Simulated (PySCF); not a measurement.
# Several settings converged on Al (Fm-3m, 1 atom in the cell)

```
CELL_PARAMETERS angstrom
      0.00000     2.03107     2.03107
      2.03107     0.00000     2.03107
      2.03107     2.03107     0.00000
ATOMIC_POSITIONS crystal
  Al 0.00000 0.00000 0.00000
```

Base method: PySCF with PBESOL, Gaussian basis gth-dzvp, GTH pseudopotentials gth-pbe, FFT density fitting.

Base settings: cell.basis = gth-dzvp; cell.pseudo = gth-pbe; cell.ke_cutoff = 50 Ha; make_kpts mesh = 2 2 2; mf.xc = PBESOL; smearing.sigma = 0.00367493 Ha; smearing.method = gauss; cell.precision = 1e-06; solver class = KRKS; density fitting = FFTDF.

**The setting precision**

The mesh stays at the base's, so the ladder's end is converged at best in this setting alone.

Only quantities that move along the ladder and can be compared are tabulated.

```csv
cell.precision,free energy less the last step's (meV/atom),pressure (GPa)
0.001,-707490.57,2412383.54
0.0001,0.00,-4.72
1e-05,0.00,-4.72
1e-06,0.00,-4.72
1e-07,0.00,-4.72
1e-08,0.00,-4.72
1e-10,0.00,-4.72
1e-12,0.00,-4.72
```

Coarsest cell.precision that holds the free energy within 2 meV/atom of the last step, with all finer ones: 0.0001; the step before is off by 710000 meV/atom. That step (0.001) is a numerical breakdown with an unphysical energy and pressure, not a state of aluminium or a gradual loss of accuracy.

Coarsest cell.precision that holds the pressure within 0.05 GPa of the last step, with all finer ones: 0.0001; the step before is off by 2400000 GPa.

**The setting exp to discard**

This setting drops Gaussians with exponents below the given value, so it changes the basis set itself. Large values strip aluminium of the diffuse functions that its valence electrons need, and the energies and pressures there are not physical.

The mesh stays at the base's, so the ladder's end is converged at best in this setting alone.

Only quantities that move along the ladder and can be compared are tabulated.

```tsv
cell.exp_to_discard	free energy less the last step's (meV/atom)	pressure (GPa)
0.3	132543.04	-1.05
0.2	19167.10	-35.96
0.12	8152.16	-145.00
0.05	0.00	-4.17
```

Coarsest cell.exp_to_discard that holds the pressure within 1 GPa: not settled: the last two steps still differ by 140 GPa, over half the tolerance, so the ladder does not show it.

Coarsest cell.exp_to_discard that holds the free energy within 5 meV/atom: not settled: the last two steps still differ by 8200 meV/atom, over half the tolerance, so the ladder does not show it.

On the base run: the starting cell has typed, rounded lattice constants, without a prior relaxation at this level. Its lattice was rescaled by up to half a per cent. Values carry the incompleteness of an atom-centred basis. The mesh is very coarse (it stands for a supercell whose shortest vector is 6 Å): a converged loop gives no converged values here.
